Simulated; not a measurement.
A frame of ab initio MD of a melt of Zr37O74 on one leg of its quench (2004 K at the leg's start), 962 fs into this leg, kinetic temperature 1803 K, at a set volume. The leg lasts 1.0 ps and starts with fresh velocities, so the frame isn't in equilibrium. It is a model cell: composition and starting density were chosen by hand, and all elements were melted together.

```
CELL_PARAMETERS angstrom
     11.22835     0.00000     0.00000
      0.00000    11.22835     0.00000
      0.00000     0.00000    11.22835
ATOMIC_POSITIONS crystal
  Zr 0.50235 0.75834 0.52619
  Zr 0.25618 0.25689 0.27519
  Zr 0.10868 0.05986 0.10394
  Zr 0.67066 0.73865 0.32476
  Zr 0.87609 0.55215 0.16363
  Zr 0.85286 0.58705 0.86028
  Zr 0.79386 0.24227 0.09719
  Zr 0.76085 0.53926 0.58642
  Zr 0.50444 0.31668 0.15411
  Zr 0.25286 0.27265 0.56866
  Zr 0.57060 0.08870 0.97380
  Zr 0.25753 0.94684 0.41320
  Zr 0.02431 0.46818 0.42794
  Zr 0.87469 0.97085 0.33033
  Zr 0.58163 0.61051 0.05743
  Zr 0.34382 0.54665 0.30910
  Zr 0.12559 0.43797 0.09046
  Zr 0.81761 0.26941 0.40583
  Zr 0.63008 0.78545 0.81941
  Zr 0.35311 0.27165 0.88402
  Zr 0.80461 0.93793 0.59448
  Zr 0.46018 0.52988 0.79899
  Zr 0.07057 0.74108 0.51362
  Zr 0.68672 0.28718 0.75401
  Zr 0.51671 0.05212 0.67046
  Zr 0.99094 0.84135 0.76698
  Zr 0.52953 0.02694 0.29828
  Zr 0.26371 0.02974 0.83146
  Zr 0.16261 0.48734 0.73607
  Zr 0.83365 0.07533 0.86924
  Zr 0.82530 0.86716 0.02473
  Zr 0.33407 0.80462 0.13393
  Zr 0.01735 0.14498 0.59656
  Zr 0.53203 0.30302 0.47489
  Zr 0.28989 0.77453 0.75686
  Zr 0.03005 0.26670 0.90812
  Zr 0.08021 0.75001 0.20273
  O  0.60292 0.16747 0.14584
  O  0.10115 0.31410 0.67197
  O  0.92043 0.78782 0.61672
  O  0.96023 0.96652 0.17106
  O  0.13803 0.11660 0.93206
  O  0.65962 0.77386 0.02515
  O  0.24097 0.82616 0.54769
  O  0.01164 0.51080 0.85837
  O  0.89951 0.40164 0.31247
  O  0.80019 0.85992 0.43662
  O  0.28641 0.60312 0.80530
  O  0.10286 0.71197 0.73233
  O  0.92854 0.31617 0.51656
  O  0.10964 0.53901 0.58163
  O  0.60076 0.60569 0.88395
  O  0.28473 0.17878 0.73714
  O  0.77730 0.87767 0.81023
  O  0.31685 0.32875 0.13146
  O  0.78371 0.56685 0.01780
  O  0.74230 0.67601 0.72429
  O  0.92128 0.20426 0.75920
  O  0.17129 0.87075 0.09214
  O  0.17682 0.08246 0.55247
  O  0.79691 0.42614 0.77811
  O  0.44985 0.70068 0.70674
  O  0.68810 0.40779 0.45261
  O  0.96243 0.97534 0.92138
  O  0.39470 0.94948 0.71184
  O  0.04624 0.89698 0.43498
  O  0.63505 0.16006 0.37829
  O  0.55082 0.96245 0.86831
  O  0.49287 0.48035 0.23868
  O  0.41901 0.01618 0.44290
  O  0.27646 0.80185 0.31270
  O  0.87663 0.75734 0.21815
  O  0.23469 0.66976 0.16816
  O  0.41733 0.62970 0.99687
  O  0.70967 0.58576 0.24239
  O  0.71340 0.37686 0.15461
  O  0.17847 0.45492 0.26725
  O  0.09304 0.23999 0.13608
  O  0.17842 0.07867 0.28083
  O  0.68728 0.25277 0.57700
  O  0.46055 0.38160 0.96676
  O  0.70559 0.93572 0.24261
  O  0.42147 0.93937 0.18227
  O  0.42059 0.19195 0.56831
  O  0.70634 0.07846 0.71073
  O  0.40984 0.64676 0.42481
  O  0.53543 0.85336 0.39206
  O  0.92256 0.16833 0.00732
  O  0.93060 0.01252 0.67830
  O  0.03912 0.60044 0.09699
  O  0.14327 0.93806 0.75381
  O  0.87025 0.06700 0.48831
  O  0.59818 0.89782 0.60890
  O  0.42975 0.24283 0.31174
  O  0.08276 0.63946 0.36033
  O  0.92322 0.73764 0.92842
  O  0.83043 0.16432 0.25263
  O  0.71291 0.20319 0.91781
  O  0.52335 0.19994 0.78335
  O  0.73626 0.01614 0.02943
  O  0.93989 0.39789 0.05908
  O  0.33456 0.38613 0.73419
  O  0.65148 0.67270 0.48694
  O  0.11305 0.26025 0.43585
  O  0.58388 0.43982 0.68396
  O  0.39646 0.13517 0.00128
  O  0.51584 0.70499 0.21152
  O  0.30208 0.83712 0.90203
  O  0.91352 0.60031 0.47755
  O  0.31369 0.40453 0.44612
  O  0.19027 0.33786 0.90257
```

Computed with PBE, scalar-relativistic without spin-orbit coupling (plane waves to 420 eV, PAW). Sampling: the zone centre alone; Fermi-Dirac width 0.1 eV; no spin polarisation.

Question: Give the forces on the atoms.

Answer: 
```csv
atom,Fx,Fy,Fz
Zr1,-1.57,0.11,1.28
Zr2,-4.17,-0.34,2.40
Zr3,-2.56,-1.08,1.93
Zr4,1.33,1.63,-4.45
Zr5,-4.15,-1.40,2.09
Zr6,-0.02,-1.56,0.28
Zr7,-1.71,-0.50,3.18
Zr8,-1.58,-0.14,-1.93
Zr9,0.19,2.39,-0.28
Zr10,-0.41,-0.93,0.49
Zr11,-0.29,1.10,-0.09
Zr12,-1.28,0.78,1.05
Zr13,1.27,-1.79,-0.54
Zr14,-1.07,0.86,-2.43
Zr15,-0.91,0.32,4.87
Zr16,0.36,0.88,-0.66
Zr17,0.15,-0.59,0.98
Zr18,-5.03,-0.93,-1.44
Zr19,-1.73,0.37,0.75
Zr20,1.16,0.42,-0.36
Zr21,-4.55,-0.94,0.39
Zr22,-1.00,0.23,0.53
Zr23,0.22,-0.26,0.85
Zr24,-0.63,-0.22,-3.50
Zr25,1.95,1.73,-1.46
Zr26,0.13,0.73,3.53
Zr27,2.81,-0.90,0.98
Zr28,0.11,-1.69,-0.69
Zr29,-1.50,0.35,1.85
Zr30,-0.61,-1.06,-4.79
Zr31,0.64,-2.08,3.37
Zr32,3.06,-1.86,-2.56
Zr33,0.01,2.30,-1.21
Zr34,2.29,-1.22,-0.32
Zr35,-2.41,-0.14,-4.00
Zr36,-1.79,0.38,-2.36
Zr37,-0.33,0.44,0.98
O38,-0.63,-0.55,-0.84
O39,1.15,-0.39,0.46
O40,-0.16,0.48,-0.24
O41,1.43,-0.17,-1.33
O42,0.84,0.14,0.11
O43,1.17,1.34,-2.21
O44,0.12,-1.27,0.73
O45,1.81,-1.35,-1.07
O46,1.05,1.98,-1.10
O47,-1.18,-1.72,0.04
O48,-0.16,-2.22,0.02
O49,0.72,-0.14,-0.56
O50,1.32,1.04,2.89
O51,0.55,-0.07,-0.99
O52,1.13,0.07,-3.00
O53,-0.35,-2.15,1.73
O54,0.95,0.87,0.80
O55,-0.35,0.65,-0.98
O56,-0.62,-0.15,-0.20
O57,0.74,-1.94,-1.31
O58,0.63,1.10,2.74
O59,-1.17,1.76,0.54
O60,-0.18,0.83,0.23
O61,0.36,1.47,-1.22
O62,2.76,-0.19,-0.09
O63,0.28,2.58,-0.08
O64,0.18,-2.61,0.75
O65,-3.06,-1.34,0.70
O66,-0.08,-0.42,-1.87
O67,-1.32,1.10,1.22
O68,0.21,-2.39,-1.04
O69,-0.70,-1.73,-0.40
O70,-1.06,0.10,-0.68
O71,-1.03,1.84,0.00
O72,1.30,-1.03,-1.35
O73,-0.16,-4.58,0.07
O74,0.52,0.03,0.46
O75,1.16,0.87,-0.40
O76,-2.14,0.97,-0.61
O77,-1.35,-1.55,-0.96
O78,1.73,1.30,-0.35
O79,1.61,-0.08,-1.24
O80,-0.71,-0.74,1.34
O81,2.08,1.13,-0.27
O82,-0.35,-0.40,1.08
O83,1.38,3.55,0.32
O84,1.56,1.47,-0.70
O85,0.58,-0.16,0.82
O86,-0.32,-0.64,1.45
O87,0.81,0.28,-1.41
O88,2.00,-0.63,-1.28
O89,2.39,-1.42,2.98
O90,0.19,0.03,0.91
O91,0.62,0.04,0.06
O92,0.61,2.61,-1.69
O93,1.59,-0.52,1.34
O94,0.67,-0.68,-0.48
O95,0.41,0.85,-0.87
O96,0.28,1.39,-0.83
O97,1.31,-0.57,0.42
O98,-0.68,1.58,1.41
O99,-0.88,0.26,2.23
O100,0.34,0.43,-1.43
O101,1.85,-0.90,-0.06
O102,0.30,2.13,-0.72
O103,0.88,-2.19,2.19
O104,2.16,1.20,-0.49
O105,-0.76,0.77,0.11
O106,-0.63,-0.48,-1.17
O107,-0.25,0.70,-0.99
O108,0.73,2.49,3.56
O109,-2.96,-1.51,2.30
O110,1.37,-0.80,-0.36
O111,-1.03,2.90,2.15
```
(forces in eV/Å)
